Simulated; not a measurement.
System: Sn-vacancy pair (Sn on one host In site, one O site vacant) in bixbyite In2O3 (charge state +3). All values below come from PBE, PAW (plane waves to 420 eV).

Cell of 80 host sites held at the relaxed PBE lattice; a 2×2×2 k-point mesh shifted by half a step; Fermi-Dirac width 0.01 eV, spin-restricted; finite-size errors left in. No zero-point or tunnelling terms. The charge state is imposed; whether it is stable for some Fermi level was not computed. Forms of the defect that were not tried may lie lower. The start lies 0.31 eV above the lowest site run (PBE).

Relaxed starting cell (atoms counted from 1):

```xyz
79
Lattice="10.2897 0.0000 0.0000 0.0000 10.2897 0.0000 0.0000 0.0000 10.2897" Properties=species:S:1:pos:R:3 pbc="T T T"
In     7.6544     2.5716     2.5098
In     2.5945     2.5958     2.5780
In     2.5763     7.7075     2.5555
In     2.7217     2.6319     7.8490
Sn    -0.1265     2.6597     4.6144
In     0.3436     5.1926     2.5406
In     4.8319     5.1763     7.6997
In     2.6968     0.2486     5.1226
In     7.6267     4.8494     5.1103
In    -0.0252     7.7056     0.3763
In     0.2327    -0.1888     7.8814
In     2.6025     4.8419     0.0255
In     4.8001    -0.0254     2.5260
In     7.6914     0.3161    -0.0029
In     5.1592     2.5698     0.3414
In     5.1481     7.7009     4.7867
O      3.5706     6.3715     9.1500
O      1.1288     3.5473     1.2454
O      9.1695     1.5901     1.2312
O      6.2682     1.5721     9.0541
O      4.0939     3.6178     9.1060
O      1.1324     1.1789     3.8762
O      9.0457     4.0324     3.5645
O      3.5517     3.9310     6.2850
O      3.9271     4.0077     1.5943
O      6.2655     3.5646     3.9008
O      9.4895     3.2573     6.3960
O      3.9917     1.5664     3.9065
O      6.3370     1.1237     1.5604
O      3.9077     6.2531     3.5574
O      6.3502     9.1721     3.5440
O      1.4970     3.8899     4.0703
O      1.5159     9.2609     6.3271
O      1.2199     9.2153     1.6330
O      9.0583     6.2697     1.5923
O      3.5065     1.2320     1.1164
O      3.5725     9.0330     3.9880
O      1.5606     1.2023     8.9747
O      1.5808     6.3732     1.1355
In     2.5982     7.7332     7.7285
In     7.6959     7.6643     7.7117
In     7.7224     2.5238     7.7022
In     7.6896     7.7316     2.5445
In     5.1494     7.7186     9.9387
In     5.4900    -0.0209     7.7156
In     9.9216    -0.0182     2.5781
In     7.7255     5.4777    -0.0309
In     2.5777     9.9512    -0.0068
In     5.1400     2.5813     5.4566
In     5.4739     5.1711     2.5323
In     7.6796     9.9223     5.1437
In    10.0052     5.1472     7.7286
In     2.5659     5.5157     5.1613
In    -0.0229     7.7129     5.4703
In     0.0011     2.5744     9.9331
O      8.6933     1.2800     4.0173
O      6.2698     8.6801     6.3503
O      4.0051     6.7420     6.3522
O      1.1263     6.7227     3.9361
O      9.1312     8.7323     3.9421
O      6.3684     6.2583     8.6888
O      3.9215     9.1819     8.6847
O      8.7008     9.0783     1.1345
O      6.2791     6.7280     1.1886
O      9.0461     9.0824     6.7338
O      1.1560     8.6577     9.1455
O      3.9980     8.7050     1.1936
O      9.1708     6.7198     9.0721
O      1.2163     6.3587     6.7354
O      9.0667     1.0959     8.7209
O      1.2693     4.0075     8.7204
O      6.7280     9.0562     9.1433
O      6.7367     3.9358     1.1011
O      6.4168     3.9880     6.6998
O      3.8349     1.1680     6.7137
O      8.7332     6.2315     6.2722
O      8.7291     3.9133     9.0722
O      6.7130     6.3806     3.9799
O      6.6890     1.1957     6.2573
```
Cell charge +3.

End state 1 differs by these moves (Å; atoms that move under 0.08 Å are left out):

```tsv
atom	element	Δx	Δy	Δz
2	In	0.10	0.10	-0.09
4	In	-0.13	-0.03	-0.15
5	Sn	0.06	0.05	0.26
8	In	0.04	-0.01	0.18
11	In	0.08	0.14	-0.16
12	In	-0.04	-0.01	-0.07
21	O	-0.08	-0.05	-0.06
22	O	0.01	0.38	2.20
25	O	0.03	0.07	-0.07
27	O	-0.31	0.28	-0.03
28	O	-0.16	0.00	0.02
32	O	0.01	-0.15	-0.06
33	O	0.06	-0.19	-0.02
34	O	0.02	0.06	0.06
46	In	-0.10	-0.09	-0.10
56	O	0.38	-0.06	0.02
75	O	0.15	-0.01	0.04
76	O	-0.04	0.09	0.01
79	O	0.08	0.02	-0.05
```

Question: What forward and backward barriers to end state 1 does PBE, PAW give?

Answer: forward 0.53 eV, backward 0.60 eV; at the saddle point atom 22 has neighbours In at 2.07; Sn at 1.96 Å. The saddle point's order was not checked.

End state 2 differs by these moves (Å; atoms that move under 0.08 Å are left out):

```tsv
atom	element	Δx	Δy	Δz
4	In	-0.12	-0.07	-0.12
5	Sn	0.12	-0.12	0.14
8	In	-0.05	0.24	-0.09
9	In	0.07	-0.10	0.01
11	In	0.00	0.23	-0.06
17	O	0.05	-0.06	0.08
21	O	-0.08	-0.07	-0.03
22	O	0.03	0.03	-0.35
23	O	0.08	-0.10	0.01
27	O	-0.23	0.20	-0.10
28	O	0.05	0.06	-0.03
33	O	-0.43	2.41	-0.07
34	O	-0.01	-0.05	-0.10
37	O	-0.16	0.02	0.15
38	O	-0.01	0.03	0.15
40	In	0.03	-0.15	0.14
54	In	-0.16	-0.18	-0.11
56	O	0.07	-0.05	0.03
57	O	0.09	0.00	0.01
65	O	0.22	0.01	-0.08
66	O	0.00	0.07	-0.19
69	O	-0.02	0.10	-0.03
75	O	0.07	-0.05	-0.01
```

Question: What forward and backward barriers to end state 2 does PBE, PAW give?

Answer: forward 0.75 eV, backward 0.99 eV; at the saddle point atom 33 has neighbours In at 2.01, In at 2.04 Å. The saddle point's order was not checked.
